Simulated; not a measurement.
Start from TaN in the rock salt structure (space group Fm-3m, No. 225; a = 4.4165 Å; relaxed with 0.1 eV smearing). Axes: x, y, z lie along the cube axes.

Level of theory: PBE (PAW, spin-orbit coupling left out), earlier PAW set.

A first run, uniaxial strain ε_zz = −1.31 %, gives secant values C11 ≈ 780 GPa and C12 ≈ 140 GPa from its stress. A second run applies biaxial strain −1.08 %, plane normal [001], relaxed out of plane.

What does linear elasticity predict for −ε⊥/ε∥ in the second run, and what does the run give?

Linear elasticity: 2 C12/C11 = 0.36. The run gives 0.40; any difference comes from nonlinear terms at these strains and numerical noise.

Stability against distortions was not tested. The final runs are not spin-polarised. This is not the structure that TaN has at room temperature and ambient pressure.
